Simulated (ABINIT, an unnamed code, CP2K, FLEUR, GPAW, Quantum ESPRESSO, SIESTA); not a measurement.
**NiAgSe2 (R3m, 4 atoms in the cell) computed with different codes at matched settings**

Self-consistent single point, at a second geometry (lattice scaled by 0.98). First geometry:

```
NiAgSe2
1.0
    1.82065     1.05115     6.92032
   -1.82065     1.05115     6.92032
    0.00000    -2.10231     6.92032
Ni Ag Se
1 1 2
Cartesian
  0.00000   0.00000   0.05938
  0.00000   0.00000  17.66918
  0.00000   0.00000  15.10728
  0.00000   0.00000   5.69660
```

Shared settings, as the unnamed code writes them: kpoints.mp_grid.grid = 7 7 7; scf.occupations.method = gaussian; scf.occupations.width = 0.1 eV. Potentials and cutoffs stand in the table.

```json
[
 {"code": "SIESTA", "model": "GGA PBEsol, numerical atomic orbitals DZP, PseudoDojo PBEsol standard norm-conserving potentials (rewritten from UPF to PSML)", "ΔF from the first geometry (meV/atom)": "-17.0", "pressure (GPa)": "1.22", "largest force (eV/Å)": "0.531", "cutoff": "grid 300 Ry"},
 {"code": "CP2K", "model": "PBEsol, GPW, DZVP-MOLOPT-SR-GTH basis, GTH-PBE potentials (GTH_POTENTIALS)", "ΔF from the first geometry (meV/atom)": "-2.3", "pressure (GPa)": "2.56", "largest force (eV/Å)": "0.257", "cutoff": "grid 600 Ry"},
 {"code": "ABINIT", "model": "PBEsol, PAW (JTH v2.0 PBE PAW, files made for PBE)", "ΔF from the first geometry (meV/atom)": "-13.4", "pressure (GPa)": "-1.06", "largest force (eV/Å)": "0.237", "cutoff": "60 Ry"},
 {"code": "GPAW", "model": "PBEsol, GPAW PAW datasets PBEsol (made by gpaw-setup)", "ΔF from the first geometry (meV/atom)": "-13.0", "pressure (GPa)": "0.96", "largest force (eV/Å)": "0.235", "cutoff": "800 eV"},
 {"code": "FLEUR", "model": "PBEsol, all-electron FLAPW (FLEUR), scalar-relativistic valence", "ΔF from the first geometry (meV/atom)": "–", "pressure (GPa)": "–", "largest force (eV/Å)": "0.263", "cutoff": "Kmax 4.2 1/bohr"},
 {"code": "unnamed code", "model": "PBEsol, PAW files made with PBE", "ΔF from the first geometry (meV/atom)": "-16.2", "pressure (GPa)": "0.40", "largest force (eV/Å)": "0.197", "cutoff": "default"},
 {"code": "Quantum ESPRESSO", "model": "PBEsol, PSlibrary ultrasoft (PBE) pseudopotentials", "ΔF from the first geometry (meV/atom)": "-10.0", "pressure (GPa)": "0.77", "largest force (eV/Å)": "0.249", "cutoff": "50 Ry"}
]
```

For ABINIT (by 1.9 GPa) and Quantum ESPRESSO (by 0.6 GPa) the energy change implies a higher mean pressure, against the two pressures, than for the other programs: a sign of finite-basis (Pulay) stress.

Size of the force on each atom (eV/Å): Sizes of forces hide their directions.

```
code                Ni1    Ag2    Se3    Se4
----------------  -----  -----  -----  -----
SIESTA            0.051  0.030  0.454  0.531
CP2K              0.013  0.053  0.180  0.257
ABINIT            0.026  0.012  0.199  0.237
GPAW              0.021  0.012  0.227  0.235
FLEUR             0.013  0.015  0.236  0.263
unnamed           0.021  0.002  0.174  0.197
Quantum ESPRESSO  0.012  0.025  0.211  0.249
```

A dash marks a value that a program does not give, or that is left out as unsure.

On the unnamed code's run: spin polarisation is off; with an odd number of electrons in the cell that forces a metal, and a magnetic state may lie lower.

The spread over the programs that give each value: ΔF from the first geometry within 14.7 meV/atom; pressure within 3.62 GPa; largest force within 0.334 eV/Å.

SIESTA and CP2K use small atom-centred bases, whose incompleteness enters pressures, forces and empty levels differently from a plane-wave cutoff. FLEUR treats all electrons, but the usual bases taken here (sphere radii, linearisation, local orbitals, empty states) were not tested for convergence, so the values are no reference for the others. The unnamed code's pressure is given at a fixed set of plane waves, as the other plane-wave codes print theirs; with its correction for the finite basis it is 0.45 GPa. In the pressure, CP2K (by 1.97) and ABINIT (by 1.64) lie more than 1 GPa from the median of the plane-wave programs. In the force vectors, SIESTA (by 0.294) lies more than 0.08 eV/Å from the median of the plane-wave programs.

The starting cell comes from a database of computed structures (which also holds hypothetical and non-ambient phases and stackings), without a prior relaxation at this level. For this run, on top of that: lattice scaled by 0.98.

Keys are those of the unnamed code.
